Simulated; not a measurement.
How the smallest direct gap on the k points sampled of YOF (P4/nmm, No. 129, 6 atoms in the cell; start mp-10219) moves with the method

No measured value is used here.

| level (code) | value (eV) |
|---|---|
| PBEsol+SOC | 5.27 |
| HSE06+SOC | ? |
| PBE0 | 7.73 |

**Question.** Fill in the missing entries.

**Answer.** 
- HSE06+SOC, value (eV): 6.98

At these levels the smallest gap is indirect and lower: PBEsol+SOC 5.03, HSE06+SOC 6.75, PBE0 7.47 eV. Computed values are for a static lattice. Spin–orbit coupling is included only where a level's name says +SOC; with heavier elements it mostly lowers gaps and can invert bands.  Values are at the PBEsol cell. Cutoffs and k meshes differ between the levels. The program's density-functional and Hartree–Fock values are scalar-relativistic unless marked +SOC, with PAW data made under PBE.

A start named mp-… is a Materials Project structure, which need not be a measured phase.
